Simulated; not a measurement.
Seebeck coefficient (μV/K, mean over directions) of n-type SiS2 (I-42d) against carrier density, PBEsol, rigid bands. Computed gap 2.90 eV; densities at which minority carriers matter at this gap, or further valleys turn the trend, are left out. Conductivity mass 0.51 mₑ (harmonic mean over directions), N_c = 9.7e18 cm⁻³ at 300 K.

```
electron density  300 K  500 K
----------------  -----  -----
1e16 cm⁻³          -806      ?
1e17 cm⁻³          -607   -689
1e18 cm⁻³          -410   -491
3e18 cm⁻³          -317   -398
1e19 cm⁻³             ?   -298
3e19 cm⁻³          -140   -215
1e20 cm⁻³           -83   -148
3e20 cm⁻³           -76   -117
1e21 cm⁻³             ?    -78
```

Some entries are withheld; supply them.


- 1e16 cm⁻³, 500 K: -888
- 1e19 cm⁻³, 300 K: -219
- 1e21 cm⁻³, 300 K: -48

Rigid bands with a gap fixed in temperature, one relaxation time for all states, no polarons or phonon drag, and whether or not such doping can be reached. Spin-orbit coupling is left out.

Formula and space group known from diffraction (Crystallography Open Database), not checked to be the room-temperature form: SiS2 (I-42d).
